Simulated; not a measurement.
The parent structure is Te (space group P3_121, No. 152; a = 4.521 Å, c = 5.954 Å; made of chains).

(Cell as relaxed with PBE.)

Levels (PAW): PBE (420 eV, without spin-orbit coupling); PBEsol (420 eV, without spin-orbit coupling).

Each level relaxes its own structure.

```csv
base,PBE,PBEsol
volume per atom,35.13 Å³,32.03 Å³
lattice parameter a,4.521 Å,4.317 Å
band gap,0.23 eV,about 0.01 eV (at H among the sampled k-points)
```

Modification: every Te is replaced by Se; the structure is relaxed again.

```json
[
 {"quantity": "electron mass", "PBE": "0.16 mₑ along c, 0.37 mₑ across (at H)", "PBEsol": "0.087 mₑ (at H)"},
 {"quantity": "gap character", "PBE": "indirect, L → H", "PBEsol": "indirect, L–H (83 % along) → H"},
 {"quantity": "c/a ratio", "PBE": "1.113", "PBEsol": "1.267"},
 {"quantity": "shortest interatomic distance", "PBE": "2.400 Å", "PBEsol": "2.437 Å"}
]
```

Both levels give an indirect gap with the conduction-band minimum at H, but PBE puts the valence-band maximum at L and PBEsol between L and H; PBE's c/a ratio lies 0.154 below PBEsol's; PBE's shortest interatomic distance lies 0.037 Å below PBEsol's (1.5 %). The two levels end in clearly different cell shapes (a soft spacing or a collapse), which may drive these differences. Neither level is exact; PBEsol is the comparison here, not a measurement.

Spin-orbit coupling, missing from the scalar runs, can matter with Te. Masses are band curvatures over ±0.01 Å⁻¹ around the edge. Stability against distortions was not tested. No dispersion term is included, though the crystal is made of layers, chains or molecules, so the spacing between chains hangs on the functional and can come out too wide or too narrow. A zero or small gap of Te can be the functional's error rather than a property of the material.
